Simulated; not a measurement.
```
CELL_PARAMETERS angstrom
      0.00000     5.52785     5.52785
      5.53480    -0.00695     5.53480
      5.52785     5.52785     0.00000
ATOMIC_POSITIONS crystal
  Zn 0.00266 0.99797 0.99969
  Zn 0.00132 0.99603 0.50132
  Be 0.99953 0.49901 0.00194
  Be 0.99953 0.49901 0.49953
  Zn 0.49969 0.99797 0.99969
  Zn 0.49969 0.99797 0.50266
  Zn 0.49877 0.50368 0.99877
  Be 0.50194 0.49901 0.49953
  Se 0.11759 0.14679 0.11803
  Se 0.11759 0.14679 0.61759
  Se 0.11167 0.61228 0.13802
  Se 0.13108 0.60677 0.63108
  Se 0.62488 0.12535 0.12488
  Se 0.61803 0.14679 0.61759
  Se 0.63802 0.61228 0.13802
  Se 0.63802 0.61228 0.61167
```

The mixing enthalpy is taken against the end members in the zinc blende type, relaxed in the same cell and mesh.

Computed with PBE (plane waves to 420 eV, PAW). Spin–orbit coupling is left out; PBE gaps are too small against experiment. Its k-point mesh 4×4×4, Fermi–Dirac width 0.01 eV.

### Question
Give the composition and order of this alloy cell, and its volume, bond lengths, mixing enthalpy and gap.

### Answer
A 16-atom cell of (Zn,Be)Se started in the zinc blende structure, site fractions Zn 0.625, Be 0.375, short-range order -0.07 among the nearest mixed sites (0 is random, a negative value favours unlike neighbours), space group R3m at the end, an ordered arrangement that its symmetry holds.
* **volume per atom**: 21.15 Å³
* **Se–Zn bonds (within 1.22 times the sum of covalent radii)**: 2.450 Å on average, from 2.412 to 2.489 (20)
* **Be–Se bonds (within 1.22 times the sum of covalent radii)**: 2.311 Å on average, from 2.252 to 2.370 (12)
* **mixing enthalpy per site of the mixed sublattice**: 80 meV
* **departure of the mean lattice parameter from Vegard's line**: under 0.15 %, inside the noise of the relaxations
* **PBE gap over the mesh and listed points off it**: 1.91 eV
